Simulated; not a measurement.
Start from CsCaBr3 in the cubic perovskite structure (space group Pm-3m, No. 221; a = 5.640 Å; a cell from a computed database, its experimental status unchecked).

The change: every lattice vector is shortened by 1.24 %; the atoms relax in the strained cell.

Levels (PAW): PBEsol (420 eV, scalar-relativistic without spin-orbit coupling); r2SCAN (500 eV, no spin-orbit coupling); HSE06 (420 eV, scalar-relativistic without spin-orbit coupling).

One geometry, relaxed with PBEsol, under each level:

```csv
level,band gap,lowest conduction level above the VBM at special points,pressure
PBEsol,4.51 eV,Γ 4.51 eV; X 4.83 eV; R 5.91 eV; M 6.01 eV,0.91 GPa
r2SCAN,5.27 eV,Γ 5.27 eV; X 5.50 eV; R 6.71 eV; M 6.68 eV,1.95 GPa
HSE06,5.86 eV,Γ 5.86 eV; X 6.34 eV; R 7.24 eV,–
```

Single points use the geometry relaxed with PBEsol. Their cutoffs differ, which shifts pressures a little. HSE06 gaps are upper bounds (no full band path). No phonon test of stability was made. Many cubic perovskites are stable only at high temperature; tilts and polar distortions were not tested.
